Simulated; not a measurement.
Consider the following.

```
CELL_PARAMETERS angstrom
      0.00000     5.39069     5.39069
      5.39069     0.00000     5.39069
      5.39069     5.39069     0.00000
ATOMIC_POSITIONS crystal
  Cs 0.25000 0.25000 0.25000
  Cs 0.75000 0.75000 0.75000
  Sn 0.00000 0.00000 0.00000
  I  0.25941 0.74059 0.74059
  I  0.74059 0.25941 0.25941
  I  0.74059 0.25941 0.74059
  I  0.25941 0.74059 0.25941
  I  0.74059 0.74059 0.25941
  I  0.25941 0.25941 0.74059
```

These are PBEsol, rigid bands (plane waves, PAW, scalar-relativistic) values and carry that method's errors. Condition of this run: hydrostatic pressure 5 GPa (the target of the relaxation). How the cell was made: cell and atoms relaxed with PBEsol, then loaded as said.

Problem. Is this a good metal at this level?

Solution. No. No gap is resolved, and few carriers conduct, as in a semimetal or a zero-gap semiconductor. N(E_F) = 1.73 states/eV a cell at 300 K and the Drude plasma energy along the best axis is 0.99 eV, several times under that of a simple or noble metal.

Spin-orbit coupling is left out; it can open or close a small gap.

Formula and space group known from diffraction (Crystallography Open Database), not checked to be the room-temperature form: Cs2SnI6 under load (space group Fm-3m).
